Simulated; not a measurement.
YNbN3 (hypothetical crystal, made by putting these elements on the sites of a known structure type; space group R3c, No. 161; spin-polarised, with a net moment)

```xyz
10
Lattice="2.7931 1.6126 4.6816 -2.7931 1.6126 4.6816 0.0000 -3.2252 4.6816" Properties=species:S:1:pos:R:3 pbc="T T T"
Y      0.0000     0.0000     3.8187
Y      0.0000     0.0000    10.8411
Nb     0.0000     0.0000     7.0679
Nb     0.0000     0.0000     0.0455
N     -1.6004     0.3356     5.6486
N      1.0908     1.2181     5.6486
N      0.5095    -1.5538     5.6486
N      1.7023    -0.3945     7.9893
N     -0.5095     1.6714     7.9893
N     -1.1927    -1.2770     7.9893
```

All numbers come from DFT with PBEsol, PAW potentials and a 420 eV plane-wave cutoff, no spin-orbit coupling. k-mesh 10×10×10 (Γ-centred); smearing 0.05 eV (Fermi–Dirac).

The volume per atom is 12.65 Å³. The density is 5.88 g/cm³. The band gap is zero. The net magnetic moment is 1.79 µB per 10-atom cell. The total energy comes out as -1886.216 eV/atom (σ→0; compares only within this code and set-up).

The magnetic state is the one reached from the starting moments; the real material's order can differ, and small cells can't hold many antiferromagnetic ones. Whether these cells are dynamically stable was not tested.
